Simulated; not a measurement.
Consider a 16-atom cell of (Al,Ge)(As,Ge) started in the zinc blende structure, site fractions Al 0.875, Ge 0.125, As 0.875, Ge 0.125, short-range order -0.14 among the nearest mixed sites (0 is random, a negative value favours unlike neighbours), space group R3m at the end, an ordered arrangement that its symmetry holds. Its start:

```yaml
crystal:
  lattice:
    - [0.00000, 5.73649, 5.73649]
    - [5.73667, -0.00018, 5.73667]
    - [5.73649, 5.73649, 0.00000]
  atoms:
    - { symbol: Al, position: [0.99896, 0.00124, 0.00084] }
    - { symbol: Al, position: [0.99896, 0.00124, 0.49896] }
    - { symbol: Al, position: [0.99866, 0.49880, 0.00127] }
    - { symbol: Ge, position: [0.00008, 0.49977, 0.50008] }
    - { symbol: Al, position: [0.49991, 0.00026, 0.99991] }
    - { symbol: Al, position: [0.50084, 0.00124, 0.49896] }
    - { symbol: Al, position: [0.50127, 0.49880, 0.00127] }
    - { symbol: Al, position: [0.50127, 0.49880, 0.49866] }
    - { symbol: As, position: [0.12635, 0.12480, 0.12442] }
    - { symbol: As, position: [0.12570, 0.12289, 0.62570] }
    - { symbol: As, position: [0.12552, 0.62577, 0.12318] }
    - { symbol: As, position: [0.12552, 0.62577, 0.62552] }
    - { symbol: As, position: [0.62442, 0.12480, 0.12442] }
    - { symbol: As, position: [0.62442, 0.12480, 0.62635] }
    - { symbol: Ge, position: [0.62492, 0.62525, 0.12492] }
    - { symbol: As, position: [0.62318, 0.62577, 0.62552] }
```

The mixing enthalpy is taken against the end members in the zinc blende type, relaxed in the same cell and mesh.

Levels used, each named beside its values: PBE (plane waves to 420 eV, PAW); HSE06 (plane waves to 420 eV, PAW). Geometries and values that name no level are of the first. No spin–orbit coupling; PBE gaps are too small against experiment. Its k-point mesh 4×4×4, Fermi–Dirac width 0.01 eV. HSE06 ran on meshes of its own (3×3×3); its edges and gaps are taken over the mesh and over extra points off it, mostly where PBE has its edges.

```
end member  weight  volume per atom (Å³)  PBE gap (eV)
----------  ------  --------------------  ------------
AlAs         0.875                 23.52          1.51
Ge           0.125                 23.89          0.00
```

Question: Predict the alloy's volume, bond lengths, mixing enthalpy and gap.

Answer: The volume per atom comes out as 23.77 Å³ and the Al–As bonds (within 1.22 times the sum of covalent radii) is 2.498 Å on average, from 2.470 to 2.531 (24). The Al–Ge bonds (within 1.22 times the sum of covalent radii) comes out as 2.410 Å on average, from 2.410 to 2.412 (4). The As–Ge bonds (within 1.22 times the sum of covalent radii) comes out as 2.532 Å on average, from 2.529 to 2.539 (4). The mixing enthalpy per site of the first mixed sublattice is 189 meV and the departure of the mean lattice parameter from Vegard's line is +0.3 %. The PBE gap over the mesh and listed points off it comes out as closed or nearly so and the HSE06 gap (3×3×3 mesh) comes out as closed or nearly so.
